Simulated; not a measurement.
Starting structure for the (111) surface of fcc Pt, one row in 2 of the top plane missing (bottom of the slab: a bare face, its two planes held).

```
CELL_PARAMETERS angstrom
      2.80721     0.00000     0.00000
     -2.80721     4.86224     0.00000
      0.00000     0.00000    27.50000
ATOMIC_POSITIONS crystal
  Pt 0.33333 0.83333 0.29163
  Pt 0.33333 0.33333 0.29163
  Pt 0.66667 0.66667 0.37498
  Pt 0.66667 0.16667 0.37498
  Pt 0.00000 0.50000 0.45833
  Pt 0.00000 0.00000 0.45833
  Pt 0.33333 0.33333 0.54167
  Pt 0.33333 0.83333 0.54167
  Pt 0.66667 0.16667 0.62502
  Pt 0.66667 0.66667 0.62502
  Pt 0.00000 0.50000 0.70837
```

The numbers are results of PBE (plane waves to 420 eV, PAW), not measurements.

Set-up: 11 atoms, 11.5 Å thick at the start; mesh 15x8x1; 0.1 eV smearing; dipole correction on; 4 atoms held, the rest relaxed; no symmetry held; no spin, no spin-orbit, no U. Held atoms (counted from 1): 1, 2, 3, 4.

Task: Which atoms move most when this structure relaxes, how far, and what energy is gained?

Result: the energy falls by 0.23 eV. It is one candidate, not shown to be the stable structure of the face. Moves over a fifth of the largest (Å, atoms counted from 1):

```tsv
atom	Δx	Δy	Δz
Pt11	0.00	-0.13	-0.21
Pt7	0.00	0.02	-0.05
Pt10	0.00	0.06	0.02
```

Path of the relaxation:

```csv
step,E − E_final (eV),largest force component (eV/Å)
1,0.226,1.521
2,0.034,0.565
3,0.003,0.118
4,0.000,0.025
5,0.000,0.009
```
